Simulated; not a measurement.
rock salt AlN, (110) cell, strained to MgO (AlN held in this type, which need not be the stable form; held in plane at the lattice of MgO): strain +4.50 and +4.50 % in plane, -0.88 % along the normal after relaxing.

```yaml
crystal:
  lattice:
    - [3.00776, 0.00000, 0.00000]
    - [0.00000, 4.25361, 0.00000]
    - [0.00000, 0.00000, 2.85310]
  atoms:
    - { symbol: Al, position: [0.00000, 0.00000, 0.00000] }
    - { symbol: N, position: [0.00000, 0.50000, 0.00000] }
    - { symbol: Al, position: [0.50000, 0.50000, 0.50000] }
    - { symbol: N, position: [0.50000, 0.00000, 0.50000] }
```

Levels used, each named beside its values: PBE (plane waves to 420 eV, PAW); HSE06 (plane waves to 420 eV, PAW). Geometries and values that name no level are of the first. Scalar-relativistic, without spin–orbit coupling; PBE gaps are too small against experiment. Its k-point mesh 10×7×11, Fermi–Dirac width 0.01 eV. HSE06 ran on meshes of its own (7×5×7); its edges and gaps are taken over the mesh and over extra points off it, mostly where PBE has its edges.

All levels ran on one geometry.

```csv
level,mesh,gap (eV),valence edge over the mean potential (eV),conduction edge (eV)
PBE,10×7×11,3.21,6.34,9.54
HSE06,7×5×7,(withheld),(withheld),(withheld)
```

Problem. Some entries are withheld; supply them.

Solution. 
- HSE06, gap (eV): 4.49
- HSE06, valence edge over the mean potential (eV): 5.50
- HSE06, conduction edge (eV): 9.99
